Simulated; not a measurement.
A structure of Pb-slab on HfS2 (a run towards one local minimum of the spacing) (HfS2 octahedral (1T); the planes next to the gap being S below and Pb above; layers strained to one cell) off equilibrium:

```xyz
7
Lattice="3.6177 0.0000 0.0000 -1.8089 3.1330 0.0000 0.0000 0.0000 32.3910" Properties=species:S:1:pos:R:3 pbc="T T T"
S      1.8089     1.0443     9.0000
Hf     0.0000     0.0000    10.4500
S      0.0000     2.0887    11.9000
Pb     0.0000     0.0000    14.8000
Pb     1.8089     1.0443    17.6637
Pb     0.0000     2.0887    20.5273
Pb     0.0000     0.0000    23.3910
```

These are PBE (plane waves to 420 eV, PAW) values and carry that method's errors. Spin–orbit coupling is left out. Its k-point mesh 15×15×1, Fermi–Dirac width 0.05 eV. A dipole correction is on.

What forces act on the atoms (eV/Å, in the order given)?


```json
[
 {"atom": "S1", "Fx": "0.000", "Fy": "0.000", "Fz": "-0.060"},
 {"atom": "Hf2", "Fx": "0.000", "Fy": "0.000", "Fz": "-0.536"},
 {"atom": "S3", "Fx": "0.000", "Fy": "0.000", "Fz": "0.411"},
 {"atom": "Pb4", "Fx": "0.000", "Fy": "0.000", "Fz": "0.244"},
 {"atom": "Pb5", "Fx": "0.000", "Fy": "0.000", "Fz": "-0.091"},
 {"atom": "Pb6", "Fx": "0.000", "Fy": "0.000", "Fz": "0.172"},
 {"atom": "Pb7", "Fx": "0.000", "Fy": "0.000", "Fz": "-0.139"}
]
```
